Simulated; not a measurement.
```xyz
28
Lattice="4.0776 0.0000 0.0000 0.0000 5.7506 0.0000 0.0000 0.0000 28.3045" Properties=species:S:1:pos:R:3 pbc="T T T"
Al     0.0000     0.0063    -0.0012
As     2.0388     1.4317     0.0016
Al     2.0388     2.8797     2.0184
As     0.0000     4.3089     2.0182
Al     0.0000     0.0029     4.0389
As     2.0388     1.4330     4.0385
Al     2.0388     2.8780     6.0591
As     0.0000     4.3085     6.0592
Al     0.0000     0.0027     8.0796
As     2.0388     1.4331     8.0796
Al     2.0388     2.8780    10.1000
As     0.0000     4.3085    10.1000
Al     0.0000     0.0027    12.1204
As     2.0388     1.4332    12.1204
Al     2.0388     2.8780    14.1408
As     0.0000     4.3085    14.1408
Al     0.0000     0.0027    16.1612
As     2.0388     1.4331    16.1612
Al     2.0388     2.8782    18.1815
As     0.0000     4.3084    18.1818
Al     0.0000     0.0044    20.2019
As     2.0388     1.4336    20.2022
Al     2.0388     2.8816    22.2216
As     0.0000     4.3070    22.2188
Ga     0.0000     0.0025    24.2505
As     2.0388     1.4417    24.2429
Ga     2.0388     2.8778    26.2743
As     0.0000     4.3170    26.2819
```

Methods: PBE (plane waves to 420 eV, PAW); HSE06 (plane waves to 420 eV, PAW). Geometries and values that name no level are of the first. No spin–orbit coupling; PBE gaps are too small against experiment. Its k-point mesh 8×6×1, Fermi–Dirac width 0.01 eV. HSE06 ran on meshes of its own (4×3×1); its edges and gaps are taken over the mesh and over extra points off it, mostly where PBE has its edges.

This cell holds two materials in layers. Name them, and give its gap.

A (110) superlattice of 12 layers of AlAs and 2 of GaAs (both in the zinc blende type), in-plane lattice that of Ge; the cell holds Al12As14Ga2; the substrate's cell, relaxed on its own mesh, departs from cubic by 0.3 %.
The strain of bulk AlAs held on this lattice, in plane and along the normal is +0.66 and +0.39 %, then -0.26 % and the strain of bulk GaAs held on this lattice, in plane and along the normal is +0.37 and +0.09 %, then -0.12 %. The PBE gap of the superlattice over the mesh and listed points off it is 1.31 eV and the HSE06 gap of the superlattice over the mesh and listed points off it comes out as 2.02 eV.
